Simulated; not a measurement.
Levels about the gap of amorphous Si₃₀N₄₄Hf₃ (77 atoms in a cell of 870 Å³, 3.81 g/cm³; zone centre alone, so wide bands show as single levels with stretches between that a denser mesh fills), at the geometry that PBE relaxed, where it gives 0.6 GPa on a denser mesh. The participation number counts the atoms over which a state spreads; weights are charges in smoothed Voronoi cells. The levels come from a single point, so bond lengths are those of that geometry. Method of the levels: PBE, scalar-relativistic without spin-orbit coupling. Sampling: the zone centre alone; Fermi-Dirac width 0.02 eV; no spin polarisation. At PBE the highest filled and lowest empty levels lie 1.91 eV apart at the zone centre, and each spreads over fewer than ten of the 77 atoms.

It comes from a melt-quench run on a machine-learned potential (CHGNet), relaxed afterwards by DFT. N atoms were pushed apart under 1.9 Å during the dynamics, to hinder bonds among them. The hot cell started wider than the set density and was brought back towards it in steps. It is the lowest in DFT energy of 2 quenches. It is a model cell: composition and starting density were chosen by hand, and all elements were melted together. No dispersion term was used. Its density started from a set value of 3.81 and ended at 3.81 g/cm³. Cooling (nominally 450 K/ps over its main leg) ran many orders faster than in experiment, which tends to leave more defects and strain. One small periodic cell is one sample of the glass; other quenches scatter about these values. The volume was held where the preparation left it and the shape relaxed, at a PBE pressure of 0.6 GPa. Stress components on the final sampling reach 0.6 GPa.

| E - E(highest filled), eV | filling | participation number | largest on | weight N | weight Hf | weight Si |
|---|---|---|---|---|---|---|
| -0.76 | filled | 29.4 | N, 3 neighbours | 0.89 | 0.02 | 0.09 |
| -0.70 | filled | 25.2 | N, 3 neighbours | 0.89 | 0.02 | 0.09 |
| -0.60 | filled | 18.8 | N, 3 neighbours | 0.89 | 0.02 | 0.09 |
| -0.50 | filled | 18.8 | N, 3 neighbours | 0.89 | 0.02 | 0.10 |
| -0.45 | filled | 13.7 | N, 3 neighbours | 0.89 | 0.01 | 0.09 |
| -0.27 | filled | 16.3 | N, 3 neighbours | 0.90 | 0.01 | 0.10 |
| 0.00 | filled | 9.1 | N, 3 neighbours | 0.90 | 0.01 | 0.09 |
| 1.91 | empty | 6.6 | Hf, 5 neighbours | 0.39 | 0.41 | 0.20 |
| 2.56 | empty | 8.7 | Hf, 5 neighbours | 0.37 | 0.40 | 0.23 |
| 2.70 | empty | 6.5 | Hf, 5 neighbours | 0.34 | 0.51 | 0.14 |
| 2.81 | empty | 18.2 | Hf, 5 neighbours | 0.40 | 0.36 | 0.24 |
| 3.04 | empty | 10.8 | Hf, 5 neighbours | 0.39 | 0.40 | 0.21 |
| 3.18 | empty | 12.6 | Hf, 5 neighbours | 0.35 | 0.46 | 0.19 |
| 3.32 | empty | 16.8 | Hf, 5 neighbours | 0.39 | 0.38 | 0.23 |

Most localised among these is the empty level at +2.70 eV, on a Hf atom, which has 5 neighbours (N 2.00 Å, N 2.06 Å, N 2.21 Å, N 2.52 Å, N 2.69 Å).
